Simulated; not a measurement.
Functionals compared on the (10-10) surface of quartz-type GeO2 (a metastable polymorph) in its 1x1 cell (cut with top plane O, bottom plane O), outermost plane spacing 0.44 Å in the ideal cut (in the relaxation 4 Ge–O bonds formed and 2 broke; 2 Ge–Ge pairs drew close, as oxygen-bridged contacts and not as bonds), in the program (plane waves, PAW). The structure was relaxed with PBE; the other rows are single points on it, each with its references at the same level. Cutoff 420 eV (500 eV for r2SCAN). Ionisation potential less electron affinity is the bulk band gap; PBE's edges come from a band calculation, the others move with the bulk's levels on the slab's mesh. HSE06 used the coarser mesh 3x3x1.

Set-up: 24 atoms, Ge8O16, 10.6 Å thick at the start; mesh 5x5x1; 0.025 eV smearing; dipole correction on; all atoms relaxed; held to the start's symmetry, so lower structures may exist; no spin, no spin-orbit, no U. These notes are the PBE run's.

```csv
functional,surface energy (J/m²),ionisation potential (eV),electron affinity (eV),rough cost of the single point
PBE,1.03,8.23,5.01,–
LDA,[?],[?],[?],very roughly 3 core-minutes
PBEsol,1.00,8.25,5.10,around 3 core-minutes (rough)
RPBE,1.02,8.12,4.76,very roughly 3 core-minutes
r2SCAN,1.17,8.68,4.84,around 6 core-minutes (rough)
HSE06,1.16,9.57,4.50,roughly 30 core-minutes
```

Task: Fill in the missing entries.

Result: 
- LDA, surface energy (J/m²): 1.06
- LDA, ionisation potential (eV): 8.53
- LDA, electron affinity (eV): 5.48

The program is a quantum-chemistry and plane-wave code.
